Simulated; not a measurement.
Starting structure for Br on the 1x1 (110) surface of bcc W, one in a 2x2 cell, started at the site 'hollow W-W-W'.

```xyz
17
Lattice="5.5154 0.0000 0.0000 -1.8385 5.1999 0.0000 0.0000 0.0000 26.0000" Properties=species:S:1:pos:R:3 pbc="T T T"
W      0.9192     1.3000     9.6951
W      0.0000     3.8999     9.6951
W      3.6769     1.3000     9.6951
W      2.7577     3.8999     9.6951
W      0.0000     0.0000    11.8698
W     -0.9192     2.6000    11.8698
W      2.7577     0.0000    11.8698
W      1.8385     2.6000    11.8698
W      0.9192     1.3000    14.1302
W      0.0000     3.8999    14.1302
W      3.6769     1.3000    14.1302
W      2.7577     3.8999    14.1302
W      0.0000     0.0000    16.3049
W     -0.9192     2.6000    16.3049
W      2.7577     0.0000    16.3049
W      1.8385     2.6000    16.3049
Br     0.4596     1.6250    18.6649
```

The numbers are results of PBE (plane waves to 420 eV, PAW), not measurements.

Model: 17-atom slab, 6.6 Å thick at the start under the adsorbate (thin: gaps and levels are the slab's own), 6x6x1 mesh, Fermi-Dirac 0.1 eV, dipole correction, 8 atoms held, the rest relaxed; held to the start's symmetry, so lower structures may exist; no spin, no spin-orbit, no U, no dispersion correction. Held atoms (counted from 1): 1, 2, 3, 4, 5, 6, 7, 8.

**Question.** Which atoms move most when this structure relaxes, how far, and what energy is gained?

**Answer.** the energy falls by 0.21 eV. At the end it is bonded to 3 W. In PBE it is, or lies within 0.03 eV of, the lowest of the starts that converged. Moves over a fifth of the largest (Å, atoms counted from 1):

| atom | Δx | Δy | Δz |
|---|---|---|---|
| Br17 | -0.13 | 0.09 | -0.22 |
| W14 | -0.05 | 0.04 | 0.04 |

Path of the relaxation:

```
step  E − E_final (eV)  largest force component (eV/Å)
----  ----------------  ------------------------------
1                0.211                           1.050
2                0.101                           0.960
3                0.005                           0.176
4                0.001                           0.070
5                0.000                           0.011
```
